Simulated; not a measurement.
**Defect calculation: Li on the Zn site (Li_Zn) in wurtzite ZnO**

Computed with PBE, PAW (plane waves to 420 eV). A 3×2×2 supercell of wurtzite's orthorhombic cell, with 96 sites, was used; the energies come from a 2×2×2 shifted sampling of its zone. Site at the start: the Zn site. Finite-size correction: monopole term and site-potential alignment. Dielectric constants: PBE linear response of the host. Host gap at this level: 0.74 eV. A cell of this size leaves errors of a few tenths of an eV. Levels are measured in PBE's own, too narrow, gap. Spin–orbit coupling is left out. Each state is the lowest found from its start.

Formation energies E_f are given with the Fermi level at the valence-band maximum. Chemical conditions: O-rich (Δμ(Zn) = -2.85 eV, Δμ(Li) = -2.82 eV, bounded by Li2O2 (P6_3/mmc); only phases computed here count, gases as isolated molecules at 0 K); Zn-rich (Δμ(Zn) = 0.00 eV, Δμ(Li) = -1.34 eV, bounded by Li2O (Fm-3m); only phases computed here count, gases as isolated molecules at 0 K). Reference phases: Li: bcc Li, Zn: hcp Zn.

Charges from +1 to −1 were run; one beyond them could lie lower near a band edge.

```json
[
 {"charge": "+1*", "moment (μB)": "not spin-polarised", "largest move off a lattice site (Å)": "0.05", "image correction with alignment (eV)": "–", "E_f, O-rich (eV)": "–", "E_f, Zn-rich (eV)": "–"},
 {"charge": "0*", "moment (μB)": "quenched", "largest move off a lattice site (Å)": "0.05", "image correction with alignment (eV)": "–", "E_f, O-rich (eV)": "–", "E_f, Zn-rich (eV)": "–"},
 {"charge": "−1", "moment (μB)": "not spin-polarised", "largest move off a lattice site (Å)": "0.06", "image correction with alignment (eV)": "0.29", "E_f, O-rich (eV)": "0.48", "E_f, Zn-rich (eV)": "1.85"}
]
```

* At this level the carrier isn't localised at the defect: at charge +1 holes occupy the valence band; at charge 0 holes occupy the valence band. Such a state is shallow or no state of the defect, and this cell gives it no level.

Starting moments that weren't kept: charge 0 began with 1 μB and ended with 0.0.

Flagged in the runs: a host whose relaxation on this sampling wasn't shown to rest.
